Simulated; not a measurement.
A computed series for AlWB: alloy series

Take AlWB (space group Cmcm, No. 63; a = 3.194 Å, b = 13.914 Å, c = 3.101 Å) as the base.

The other end (x = 1) is AlOsB (space group Cmcm, No. 63; a hypothetical phase, not in the database extracts checked): 11.15 Å³/atom, gap zero; this end may not be an ambient phase.

Os replaces a fraction x of W; each row is one arrangement (x, atoms in the cell, starting space group or random), fully relaxed.

The values are results of Kohn–Sham DFT with the PBEsol functional, run with PAW and 420 eV plane waves, spin-orbit coupling left out, not measurements.

Notes on the quantities. mixing energy: to 0.01 eV only: unlike meshes or grids; against an end that may be hypothetical; deviation of the volume from the linear: Vegard-type) interpolation.

| variant | mixing energy | deviation of the volume from the linear | shortest interatomic distance | density |
|---|---|---|---|---|
| base | – | – | 1.820 Å | 10.68 g/cm³ |
| x(Os) = 0.25, 12 atoms, Amm2 | 0.00 eV/atom | 0.0 % | 1.781 Å | 10.84 g/cm³ |
| x(Os) = 0.5, 12 atoms, P-1 | +0.01 eV/atom | -0.5 % | 1.797 Å | 11.05 g/cm³ |
| x(Os) = 0.5, 12 atoms, Pmma | +0.01 eV/atom | 0.0 % | 1.743 Å | 10.99 g/cm³ |
| x(Os) = 0.75, 12 atoms, Pmm2 | 0.00 eV/atom | +0.1 % | – | 11.14 g/cm³ |

These are small ordered cells, not random alloys; other orderings at the same x differ. Whether these cells are dynamically stable was not tested. The final runs are not spin-polarised. Al2OsWB2 has a high density of states at the Fermi level and may be magnetic at this level.
